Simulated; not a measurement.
Starting structure for the (111) surface of CoSi in its 1x1 cell (cut with top plane 3 Si, bottom plane Co + Si), outermost plane spacing 0.77 Å in the ideal cut.

```xyz
40
Lattice="6.2655 0.0000 0.0000 -3.1328 5.4261 0.0000 0.0000 0.0000 28.5000" Properties=species:S:1:pos:R:3 pbc="T T T"
Co     0.0000     0.0000     8.2111
Si     0.0000     3.6174     8.4528
Co     2.2242     3.0928     9.2853
Co     2.4750     0.3798     9.2853
Co     4.6992     1.9535     9.2853
Si     1.5664     5.1959    10.0573
Si     0.5838     1.4716    10.0573
Si    -2.1502     4.1847    10.0573
Co     0.0000     3.6174    10.7690
Si     3.1328     1.8087    11.0107
Co     5.3570     1.2841    11.8432
Co     2.4750     3.9972    11.8432
Co     1.5664     0.1448    11.8432
Si    -1.5664     3.3872    12.6152
Si     0.5838     5.0891    12.6152
Si     0.9826     2.3760    12.6152
Co     3.1328     1.8087    13.3269
Si     0.0000     0.0000    13.5686
Co    -0.9086     4.9015    14.4011
Co    -0.6578     2.1885    14.4011
Co     1.5664     3.7622    14.4011
Si     1.5664     1.5785    15.1731
Si     3.7166     3.2804    15.1731
Si     4.1154     0.5673    15.1731
Co     0.0000     0.0000    15.8848
Si     0.0000     3.6174    16.1265
Co     2.2242     3.0928    16.9590
Co     2.4750     0.3798    16.9590
Co     4.6992     1.9535    16.9590
Si     1.5664     5.1959    17.7310
Si     0.5838     1.4716    17.7310
Si    -2.1502     4.1847    17.7310
Co     0.0000     3.6174    18.4427
Si     3.1328     1.8087    18.6844
Co     5.3570     1.2841    19.5169
Co     2.4750     3.9972    19.5169
Co     1.5664     0.1448    19.5169
Si    -1.5664     3.3872    20.2889
Si     0.5838     5.0891    20.2889
Si     0.9826     2.3760    20.2889
```

These are PBE (plane waves to 420 eV, PAW) values and carry that method's errors.

Set-up: 40 atoms, Co20Si20, 12.1 Å thick at the start; mesh 7x7x1; 0.1 eV smearing; dipole correction on; all atoms relaxed; held to the start's symmetry, so lower structures may exist; no spin (magnetic order not tried), no spin-orbit, no U.

Problem. Which atoms move most when this structure relaxes, how far, and what energy is gained?

Solution. the energy falls by 0.78 eV. Moves over a fifth of the largest (Å, atoms counted from 1):

```json
[
 {"atom": "Co1", "Δx": "0.00", "Δy": "0.00", "Δz": "0.22"},
 {"atom": "Si38", "Δx": "-0.10", "Δy": "-0.01", "Δz": "-0.08"},
 {"atom": "Si39", "Δx": "0.04", "Δy": "0.09", "Δz": "-0.08"},
 {"atom": "Si40", "Δx": "0.06", "Δy": "-0.08", "Δz": "-0.08"},
 {"atom": "Si34", "Δx": "0.00", "Δy": "0.00", "Δz": "0.12"},
 {"atom": "Si6", "Δx": "-0.03", "Δy": "0.00", "Δz": "-0.08"},
 {"atom": "Si7", "Δx": "0.01", "Δy": "0.03", "Δz": "-0.08"},
 {"atom": "Si8", "Δx": "0.02", "Δy": "-0.03", "Δz": "-0.08"},
 {"atom": "Co33", "Δx": "0.00", "Δy": "0.00", "Δz": "-0.09"},
 {"atom": "Co3", "Δx": "-0.04", "Δy": "-0.02", "Δz": "0.06"},
 {"atom": "Co4", "Δx": "0.04", "Δy": "-0.02", "Δz": "0.06"},
 {"atom": "Co5", "Δx": "0.00", "Δy": "0.04", "Δz": "0.06"},
 {"atom": "Co35", "Δx": "-0.03", "Δy": "0.06", "Δz": "-0.01"},
 {"atom": "Co36", "Δx": "-0.04", "Δy": "-0.06", "Δz": "-0.01"},
 {"atom": "Co37", "Δx": "0.07", "Δy": "0.00", "Δz": "-0.01"},
 {"atom": "Co9", "Δx": "0.00", "Δy": "0.00", "Δz": "0.06"}
]
```

Path of the relaxation:

| step | E − E_final (eV) | largest force component (eV/Å) |
|---|---|---|
| 1 | 0.777 | 2.192 |
| 2 | 0.286 | 1.159 |
| 3 | 0.024 | 0.465 |
| 4 | 0.005 | 0.066 |
| 5 | 0.001 | 0.093 |
| 6 | 0.000 | 0.012 |
| 7 | 0.000 | 0.012 |
